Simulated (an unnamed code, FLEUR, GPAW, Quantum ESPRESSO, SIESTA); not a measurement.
# TlCuO2 (P6_3/mmc, 8 atoms in the cell) computed with different codes at matched settings

Self-consistent single point, at a second geometry (lattice scaled by 0.98). First geometry:

```xyz
8
Lattice="3.5370 0.0000 0.0000 -1.7685 3.0632 0.0000 0.0000 0.0000 11.7717" Properties=species:S:1:pos:R:3 pbc="T T T"
Tl     0.0000     0.0000     5.8858
Tl     0.0000     0.0000     0.0000
Cu     0.0000     2.0421     2.9429
Cu     1.7685     1.0211     8.8288
O      0.0000     2.0421     4.7596
O      1.7685     1.0211     7.0120
O      1.7685     1.0211    10.6455
O      0.0000     2.0421     1.1262
```

Shared settings, as the unnamed code writes them: kpoints.mp_grid.grid = 9 9 3; scf.occupations.method = gaussian; scf.occupations.width = 0.05 eV. Potentials and cutoffs stand in the table.

```tsv
code	model	ΔF from the first geometry (meV/atom)	pressure (GPa)	largest force (eV/Å)	cutoff
SIESTA	GGA PBEsol, numerical atomic orbitals DZP, PseudoDojo PBEsol standard norm-conserving potentials (rewritten from UPF to PSML)	-13.4	1.37	0.516	grid 300 Ry
Quantum ESPRESSO	PBEsol, GBRV 1.5 ultrasoft (PBESOL) pseudopotentials	-4.9	2.18	0.195	50 Ry
GPAW	PBEsol, GPAW PAW datasets PBEsol (made by gpaw-setup)	-4.5	–	0.577	900 eV
FLEUR	PBEsol, all-electron FLAPW (FLEUR), scalar-relativistic valence	–	–	0.183	Kmax 4.7 1/bohr
unnamed code	PBEsol, PAW files made with PBE	-7.1	1.92	0.103	default
```

A dash marks a value that a program does not give, or that is left out as unsure.

No clean gap comes from SIESTA, Quantum ESPRESSO, GPAW and the unnamed code: levels at the Fermi energy touch, overlap or are partly filled at this smearing.

On the unnamed code's run: spin-orbit coupling is off. Spin polarisation is off, so a magnetic state, if there is one, cannot be reached.

The spread over the programs that give each value: ΔF from the first geometry within 8.9 meV/atom; pressure within 0.81 GPa; largest force within 0.474 eV/Å. GPAW's largest force lies far above those of Quantum ESPRESSO, FLEUR and the unnamed code. So large a gap at one functional and geometry points to a numerical error rather than to physics, and its cause was not tested.

SIESTA uses small atom-centred bases, whose incompleteness enters pressures, forces and empty levels differently from a plane-wave cutoff. FLEUR treats all electrons, but the usual bases taken here (sphere radii, linearisation, local orbitals, empty states) were not tested for convergence, so the values are no reference for the others. The unnamed code's pressure is given at a fixed set of plane waves, as the other plane-wave codes print theirs; with its correction for the finite basis it is 2.20 GPa (the shift of 0.28 GPa shows how far the cutoff is from converged). The pressure of GPAW is left out: its cutoff lies under the one at which its stress was checked.

The starting cell comes from a database of computed structures (which also holds hypothetical and non-ambient phases and stackings), without a prior relaxation at this level. For this run, on top of that: lattice scaled by 0.98.

Keys are those of the unnamed code.
